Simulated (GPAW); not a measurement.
Input and output of a self-consistent single point for SrSbPt (P1, 3 atoms in the cell) (GPAW).

Computed with LDA (Perdew-Wang 92), GPAW PAW datasets LDA (gpaw-data 1.0.1) (plane waves; GPAW).

The change in words: atoms moved at random. Reference geometry:
```
SrSbPt
1.0
    4.50717     0.00000     0.00000
   -2.25359     3.90332     0.00000
    0.00000     0.00000     4.63998
Sr Sb Pt
1 1 1
Direct
  0.00000   0.00000   0.00000
  0.66667   0.33333   0.50000
  0.33333   0.66667   0.50000
```

Reference input (self-consistent single point, DFT LDA (Perdew-Wang 92), plane waves, GPAW PAW datasets LDA (gpaw-data 1.0.1)): mode = pw; ecut = 550 eV; xc = LDA; kpts = 6 6 5; mesh shift (steps) = 0 0 0; occupations.name = methfessel-paxton; occupations.width = 0.1 eV; occupations.order = 0; nbands = -7; symmetry.symmorphic = false; symmetry.tolerance = 0.0005; maxiter = 150. This run's input differs from it in these lines:

```diff
@@ -8,5 +8,5 @@
                     [0.000000, 0.000000, 4.639980]],
-              scaled_positions=[[0.000000, 0.000000, 0.000000],
-                                [0.666667, 0.333333, 0.500000],
-                                [0.333333, 0.666667, 0.500000]],
+              scaled_positions=[[-0.004350, 0.000729, -0.000139],
+                                [0.664728, 0.330243, 0.501042],
+                                [0.339623, 0.669028, 0.499097]],
               pbc=True)
```

Output (repeated stretches shortened):

```
     iter     time        total  log10-change:
                         energy   eigst   dens
iter:   1 --:--:--   -17.924126
iter:   2 --:--:--   -18.060298   -0.30  -1.49
iter:   3 --:--:--   -17.826890   -1.26  -1.51
iter:   4 --:--:--   -17.921628   -1.41  -1.62
iter:   5 --:--:--   -17.737120   -2.26  -1.85
iter:   6 --:--:--   -17.707839   -2.19  -2.09
iter:   7 --:--:--   -17.730621   -2.71  -2.23
iter:   8 --:--:--   -17.704747   -2.53  -2.29
iter:   9 --:--:--   -17.705872   -3.59  -2.78
iter:  10 --:--:--   -17.705880c  -3.09  -2.71
iter:  11 --:--:--   -17.704248c  -3.56  -2.92
iter:  12 --:--:--   -17.703898c  -5.26  -3.18
iter:  13 --:--:--   -17.703830c  -5.29  -3.41
iter:  14 --:--:--   -17.703818c  -5.77  -3.51
iter:  15 --:--:--   -17.703798c  -5.61  -3.55
iter:  16 --:--:--   -17.703786c  -6.63  -3.90
iter:  17 --:--:--   -17.703780c  -6.14  -4.07c
iter:  18 --:--:--   -17.703781c  -7.08  -4.22c
iter:  19 --:--:--   -17.703781c  -7.80c -4.33c
Converged after 19 iterations.

Dipole moment: (1.337995, -0.522796, 0.022073) |e|*Ang

Energy contributions relative to reference atoms: (reference = -762625.920238)

Kinetic:         -8.130519
Potential:       +7.616673
External:        +0.000000
XC:             -16.537031
Entropy (-ST):   -0.021708
Local:           -0.642050
SIC:             +0.000000
--------------------------
Free energy:    -17.714635
Extrapolated:   -17.703781

Showing only first 2 kpts
 Kpt  Band  Eigenvalues  Occupancy
  0    18      5.49365    2.00000
  0    19      7.56833    0.00000
  0    20      7.70004    0.00000
  0    21      7.81389    0.00000

  1    18      4.86802    2.00000
  1    19      7.86388    0.00000
  1    20      7.95469    0.00000
  1    21      8.06282    0.00000

Fermi level: 6.40668

No gap
No difference between direct/indirect transitions
Energy (eV): -17.703781

Forces in eV/Ang:
  0 Sr    0.04552   -0.01650    0.01074
  1 Sb    0.13338    0.16762   -0.02187
  2 Pt   -0.17921   -0.15175    0.01187

Stress tensor:
     0.024309     0.003462    -0.000017
     0.003462     0.019301    -0.000005
    -0.000017    -0.000005     0.026457
Stress (GPa, Voigt): [ 3.8947e+00  3.0923e+00  4.2389e+00 -8.0000e-04 -2.8000e-03  5.5470e-01]
```

The run converged in 19 iterations. GPAW prints stress with tension positive. Against the reference run the free energy goes up by 1.5 meV/atom, the pressure stays near -3.74 GPa while the yy stress (positive for compression) goes from -3.55 to -3.09 GPa and the largest force goes from 0.000 to 0.235 eV/Å.

The starting cell comes from a database of computed structures (which also holds hypothetical and non-ambient phases and stackings), without a prior relaxation at this level. For this run, on top of that: atoms moved at random. Spin polarisation is off. With a pressure of about -4 GPa the cell is away from its equilibrium volume at this level.

Cost on one core of a shared machine: roughly 70 s.
